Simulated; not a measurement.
ScPd3 (Pm-3m), PBEsol, DFPT electron-phonon coupling, linearised Boltzmann equation. Phonon-limited resistivity 11.5 μΩ·cm at 300 K, 15.6 μΩ·cm at 400 K, current-weighted mean free path 14.8 nm, Drude plasma energy 4.85 eV.

### Question
What is the classical skin depth at 1 GHz (nonmagnetic, μ₀ = 1.257×10⁻⁶ H/m)?

### Answer
δ = √(ρ/(π f μ₀)) = 5400 nm.

### Question
What temperature coefficient of resistance follows, and how does it compare with 1/T?

### Answer
(ρ₄₀₀ − ρ₃₀₀)/(100 K × ρ₃₀₀) = 3.57×10⁻³ K⁻¹, against 1/T = 3.33×10⁻³ K⁻¹ for a resistivity proportional to T. It lies higher because phonons are still being populated at 300 K; impurities would add a constant and lower it.

### Question
What Drude relaxation time do resistivity and plasma energy imply?

### Answer
ω_p = 7.37e15 s⁻¹, so τ = 1/(ε₀ ω_p² ρ) = 18.1 fs, a damping ħ/τ of 36.4 meV.

A metal at this level (no band gap). Only scattering by harmonic phonons is included (no impurities, grain boundaries, electron-electron scattering or thermal expansion). Spin-orbit coupling is left out. The run warned that the eigensolver left some states short of its tolerance. Halving the electron mesh (20x20x20) moves the resistivity by up to 1 % at 300 K, the mean free path by up to 5 %. Smearing 0.20 eV; phonons on a 4x4x4 q mesh, which this run doesn't test.

Formula and space group known from diffraction (Crystallography Open Database), not checked to be the room-temperature form: ScPd3 (Pm-3m).
